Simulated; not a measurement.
Unnamed-code run on a (100) slab of Mg2Si (cut from a parent of space group no. 225; 12 atoms in the cell): self-consistent single point

Method of the run: LDA (PW92), PAW files made with PBE (plane waves; the unnamed code).

The input file:

Unnamed-code input:
```yaml
# Mg2Si
crystal:
  lattice:
    - [4.50880200, 0.00000000, 0.00000000]
    - [-4.50880200, 4.50880200, 0.00000000]
    - [0.00000000, 0.00000000, 27.09440000]
  atoms:
    - { symbol: Mg, position: [0.50000000, 0.50000000, 0.29526400] }
    - { symbol: Mg, position: [0.50000000, 0.00000000, 0.29526400] }
    - { symbol: Mg, position: [0.50000000, 0.00000000, 0.41225500] }
    - { symbol: Mg, position: [0.50000000, 0.50000000, 0.41225500] }
    - { symbol: Mg, position: [0.50000000, 0.50000000, 0.52924600] }
    - { symbol: Mg, position: [0.50000000, 0.00000000, 0.52924600] }
    - { symbol: Mg, position: [0.50000000, 0.00000000, 0.64623700] }
    - { symbol: Mg, position: [0.50000000, 0.50000000, 0.64623700] }
    - { symbol: Si, position: [0.00000000, 0.00000000, 0.47075000] }
    - { symbol: Si, position: [0.00000000, 0.50000000, 0.35375900] }
    - { symbol: Si, position: [0.00000000, 0.00000000, 0.70473600] }
    - { symbol: Si, position: [0.00000000, 0.50000000, 0.58774100] }
basis:
  ecutwfc: 420.0 eV
kpoints:
  mp_grid: { grid: [5, 5, 1] }
hamiltonian:
  xc: lda
  pseudopotentials: { paw: { folder: ./paw }, kind: paw }
scf:
  occupations: { method: cold, width: 0.05 eV }
output:
  forces: true
  eigenvalues: true
  stress: true
```

Log, with long lists cut:

```
WARN dft: RAYON_NUM_THREADS=1 ignored (pool sized by the plan → 1); use --threads N
Pseudopotentials: kind: paw
Pseudopotential: Mg, paw, valence charge 10
Pseudopotential: Si, paw, valence charge 4
Crystal: 12 atoms, lattice volume = 550.810 Å³
Basis set: ecut = 420 eV, 10779 PW (Γ)
Bands: 60, of which v1, the nominal top of the filled ones, is band 48 counted from 1 (47 counted from 0)
Symmetry: 8 space group operations
Space group: P4mm (ITA 99), of the structure as read, at distance tolerance 8.2e-5 Å
k-points: 6 of 25
PAW frozen core: Mg, regenerated for the run's functional, and the local potential with it
PAW frozen core: Si, regenerated for the run's functional, and the local potential with it
Initial density: superposition of atomic densities (neutral atoms: chi_scale 0, normalization atom)
Initial wavefunctions: pseudopotential atomic-orbital guess
Eigensolver: davidson
Functional: x = slater, c = lda
SCF iter   1: F=—  HF=-17648.315822 eV  |F-HF|=—  |Δ(HF+E_count)|=         —  Δρ=2.64e-2  dr2=6.65e1  ethr=3.10e-3  ⟨swp⟩=15.3  Hψ=2015  notcnv=0  defer=4
all-band conjugate gradients solve this SCF's bands
preconditioner: auto → LDOS
SCF iter   2: F=—  HF=-17645.909515 eV  |F-HF|=—  |Δ(HF+E_count)|=    2.41e0  S|Δr|=    0.00e0  Δρ=1.53e-2  dr2=3.07e0  ethr=3.10e-3  ⟨swp⟩=4.2  Hψ=764  notcnv=0  defer=32
SCF iter   3: F=—  HF=-17645.318491 eV  |F-HF|=—  |Δ(HF+E_count)|=   5.91e-1  S|Δr|=    0.00e0  Δρ=5.73e-3  dr2=1.79e0  ethr=3.10e-3  ⟨swp⟩=3.5  Hψ=613  notcnv=0  defer=33
SCF iter   4: F=—  HF=-17645.188316 eV  |F-HF|=—  |Δ(HF+E_count)|=   1.30e-1  S|Δr|=    0.00e0  Δρ=3.00e-3  dr2=5.57e-1  ethr=1.86e-3  ⟨swp⟩=1.8  Hψ=438  notcnv=0  defer=35
SCF iter   5: F=—  HF=-17645.174252 eV  |F-HF|=—  |Δ(HF+E_count)|=   1.41e-2  S|Δr|=    0.00e0  Δρ=2.08e-3  dr2=2.90e-1  ethr=5.80e-4  ⟨swp⟩=1.2  Hψ=325  notcnv=0  defer=36
SCF iter   6: F=—  HF=-17645.157499 eV  |F-HF|=—  |Δ(HF+E_count)|=   1.68e-2  S|Δr|=    0.00e0  Δρ=1.27e-3  dr2=9.23e-2  ethr=3.02e-4  ⟨swp⟩=2.0  Hψ=364  notcnv=0  defer=36
SCF iter   7: F=—  HF=-17645.150969 eV  |F-HF|=—  |Δ(HF+E_count)|=   6.53e-3  S|Δr|=    0.00e0  Δρ=6.34e-4  dr2=3.41e-2  ethr=9.62e-5  ⟨swp⟩=1.7  Hψ=378  notcnv=0  defer=36
   [... 3 lines left out ...]
SCF iter  11: F=—  HF=-17645.147668 eV  |F-HF|=—  |Δ(HF+E_count)|=   2.66e-5  S|Δr|=    0.00e0  Δρ=5.14e-5  dr2=4.74e-5  ethr=3.51e-7  ⟨swp⟩=2.0  Hψ=380  notcnv=0  defer=36
SCF iter  12: F=—  HF=-17645.147775 eV  |F-HF|=—  |Δ(HF+E_count)|=   1.07e-4  S|Δr|=    0.00e0  Δρ=2.97e-5  dr2=1.65e-5  ethr=4.94e-8  ⟨swp⟩=2.0  Hψ=409  notcnv=0  defer=36
SCF iter  13: F=—  HF=-17645.147774 eV  |F-HF|=—  |Δ(HF+E_count)|=   8.93e-7  S|Δr|=    0.00e0  Δρ=1.66e-5  dr2=9.18e-6  ethr=1.72e-8  ⟨swp⟩=2.0  Hψ=417  notcnv=0  defer=36
SCF iter  14: F=—  HF=-17645.147773 eV  |F-HF|=—  |Δ(HF+E_count)|=   7.87e-7  S|Δr|=    0.00e0  Δρ=1.00e-5  dr2=2.96e-6  ethr=9.57e-9  ⟨swp⟩=2.0  Hψ=400  notcnv=0  defer=36
SCF iter  15: F=—  HF=-17645.147773 eV  |F-HF|=—  |Δ(HF+E_count)|=   8.16e-8  S|Δr|=    0.00e0  Δρ=3.64e-6  dr2=3.28e-7  ethr=3.09e-9  ⟨swp⟩=2.0  Hψ=401  notcnv=0  defer=36
SCF iter  16: F=-17645.147773 eV  HF=-17645.147773 eV  |F-HF|=9.23e-9  |Δ(HF+E_count)|=   1.25e-8  S|Δr|=    0.00e0  Δρ=1.39e-6  dr2=2.70e-8  ethr=1.04e-10  ⟨swp⟩=19.7  Hψ=2061  notcnv=0
SCF 1 converged in 16 iterations: F = -17645.147773 eV  dr2 = 2.70e-8
SCF converged after 16 iterations
Stability not checked (fill_not_monotonic)
Free energy (F): -17645.147773 eV
Harris-Foulkes:  -17645.147773 eV  (|F-HF|=9.23e-9)
Internal energy: -17645.144883 eV  (E = F + TS)
E sigma→0 (E₀):  -17645.146810 eV
Entropy (-TS):   -0.002890 eV (-0.241 meV/atom)
Fermi energy:    0.087830 eV
--- Per-component energies (eV) ---
  E_band       = -3349.062307
  E_kinetic    = 713.355188
  E_local      = -67980.635158  (includes V_loc(G=0)·N_el)
  E_nonlocal   = 1662.632968
  E_hartree    = 31538.382895
  E_xc         = -426.981109
  E_vxc        = -455.706813  (∫ρ·V_xc dr)
  E_paw        = -4179.940314  (= ΣΔE_a)
  E_vpaw       = -365.465046  (= ΣTr[D̂ρ^β])
  E_aug_tail   = -0.000924  (compensation charges beyond the density's cutoff)
  E_ewald      = 21026.500412
  E_core_change = 1.541158  (= ΣΔE_core)
  E_smearing   = -0.002890  (= −TS)
  E_closure    = 0.000000  (closes the sum)
  Σ components = -17645.147773   (vs F -17645.147773, Δ=0.00e0)
--- Forces (eV/Å), atoms counted from 1 ---
  atom   1  Mg     0.00000000     0.00000000     0.13156797
  atom   2  Mg     0.00000000    -0.00000000     0.13156797
  atom   3  Mg     0.00000000     0.00000000     0.08766586
  atom   4  Mg     0.00000000     0.00000000     0.08766586
  atom   5  Mg     0.00000000     0.00000000     0.10777304
  atom   6  Mg    -0.00000000     0.00000000     0.10777304
  atom   7  Mg     0.00000000     0.00000000     0.36283633
  atom   8  Mg     0.00000000     0.00000000     0.36283633
  atom   9  Si     0.00000000     0.00000000    -0.16465428
  atom  10  Si    -0.00000000    -0.00000000    -0.12678882
  atom  11  Si    -0.00000000     0.00000000    -0.74254503
  atom  12  Si     0.00000000     0.00000000    -0.34592366
  max |Σ_I F_I| component: 2.25e-4 eV/Å
--- Stress (GPa, compression-positive) ---
       -1.678715       0.000000       0.000000
        0.000000      -1.678715       0.000000
        0.000000       0.000000      -0.919107
  P = ⅓ Tr σ = -1.4255 GPa (-14.255 kbar)
  The stress holds the Pulay correction. Without it, at fixed plane waves, as pw.x and ABINIT print it: P = -1.4285 GPa
--- Band table (eV; the first three rows and the last of 6) ---
  k-point 0: bands = ["-75.6259", "-75.6239", "-75.2280", "-75.2259", "-75.0337", "-75.0316", "-74.5304", "-74.5283", "-43.0716", "-43.0686", "-43.0504", "-43.0504", "-43.0294", "-43.0294", "-42.6609", "-42.6609", "-42.6594", "-42.6562", "-42.6433", [...]
  k-point 1: bands = ["-75.6258", "-75.6241", "-75.2278", "-75.2261", "-75.0335", "-75.0318", "-74.5302", "-74.5285", "-43.0714", "-43.0689", "-43.0494", "-43.0494", "-43.0305", "-43.0304", "-42.6597", "-42.6596", "-42.6591", "-42.6565", "-42.6447", [...]
  k-point 2: bands = ["-75.6252", "-75.6246", "-75.2273", "-75.2266", "-75.0330", "-75.0324", "-74.5296", "-74.5290", "-43.0706", "-43.0697", "-43.0476", "-43.0475", "-43.0325", "-43.0323", "-42.6583", "-42.6573", "-42.6570", "-42.6568", "-42.6476", [...]
  k-point 5: bands = ["-75.6250", "-75.6248", "-75.2270", "-75.2268", "-75.0328", "-75.0326", "-74.5294", "-74.5292", "-43.0703", "-43.0700", "-43.0553", "-43.0413", "-43.0392", "-43.0244", "-42.6650", "-42.6579", "-42.6576", "-42.6568", "-42.6477", [...]
```

The run converged in 16 iterations.

The starting cell comes from a database of computed structures (which also holds hypothetical and non-ambient phases and stackings), without a prior relaxation at this level. The slab is cut from that crystal, and its faces are unrelaxed. Its lattice was rescaled in the plane by a random factor within 2.5 % of one. Spin polarisation is off, though cut faces can carry moments; the slab shows no gap. The two faces of this cut differ, and no dipole correction was used.
